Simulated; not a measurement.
**A computed series for SrZrO3: element substitutions**

The reference is SrZrO3 in the cubic perovskite structure (space group Pm-3m, No. 221; a = 4.1299 Å).

Each row replaces one element on all its sites; cell and atoms are relaxed.

All numbers come from PBEsol (PAW, no spin-orbit coupling).

Problem. Only one of these keeps a band gap. Which?
A) Sr → Be
B) Zr → Hf
C) O → N

Solution. B, Zr → Hf. Computed: O → N: zero; Zr → Hf: 3.72 eV; Sr → Be: zero

With Hf present, leaving out spin-orbit coupling can change the band edges. No phonon test of stability was made. As relaxed here, SrZrN3 and ZrBeO3 are hypothetical phases, not in the database extracts checked. All final runs are without spin polarisation. An odd electron count without spin: SrZrN3. Many cubic perovskites are stable only at high temperature; tilts and polar distortions were not tested. A zero or small gap of ZrBeO3 can be the functional's error rather than a property of the material.
